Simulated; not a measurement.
# Response to strain in TiN

Start from TiN in the rock salt structure (space group Fm-3m, No. 225; a = 4.248 Å; relaxed with 0.1 eV smearing). Axes: x, y, z lie along the cube axes.

Strains are applied to the cell and any free atomic positions relax.

Computed with DFT with PBE, PAW potentials and a 420 eV plane-wave cutoff, no SOC.

Candidates:
(a) tensor shear ε_xz = +0.22 %
(b) isotropic strain −5.73 %
(c) isotropic strain +1.28 %

Notes on the quantities. energy relative to the base: free energy F.

Question: Order them by energy relative to the base, highest first.

Answer: (b) isotropic strain −5.73 % (+0.296 eV/atom), (c) isotropic strain +1.28 % (+12 meV/atom), (a) tensor shear ε_xz = +0.22 % (+0.1 meV/atom)

No phonon test of stability was made. All final runs are without spin polarisation. An odd electron count without spin: TiN.
